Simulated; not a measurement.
System: Ba2ZnN2 (I4/mmm, No. 139, 5 atoms in the cell; start mp-9307). Method: PBEsol (plane waves, PAW).

Settings: plane-wave cutoff 500 eV, 14×14×14 k mesh, Fermi–Dirac smearing 0.05 eV, scalar-relativistic PAW data made under PBE.

Cell (relaxed at this level):

Ba2ZnN2 has the tetragonal space group I4/mmm (No. 139), Pearson symbol tI10. Conventional cell: a = b = 4.124 Å, c = 12.795 Å, α = β = γ = 90.00°. Ba on 4e sees 1 N at 2.592 Å and 4 N at 2.921 Å (square pyramidal). Zn on 2a is coordinated by 2 N at 1.816 Å (linear). N on 4e sees 1 Zn at 1.816 Å and 1 Ba at 2.592 Å and 4 Ba at 2.921 Å (octahedral). (Neighbours: up to the widest gap in distance over summed covalent radii, below 1.35, at either atom; cation-cation and far metal-metal contacts left out.)
(The calculation used a cell of 5 atoms; values per cell refer to that cell.)

Problem. Predict the band gap.

Solution. 
- band gap: 0.42 eV (on the SCF k mesh)

Note: the relaxation could not lower the start's symmetry, so the cell can be a saddle point above a distorted one.

Spin–orbit coupling is not included.

Static lattice: no zero-point or thermal effects.

It cost very roughly 10 core-minutes of CPU time.

A start named mp-… is a Materials Project structure, which need not be a measured phase.

The program is an electronic-structure code.
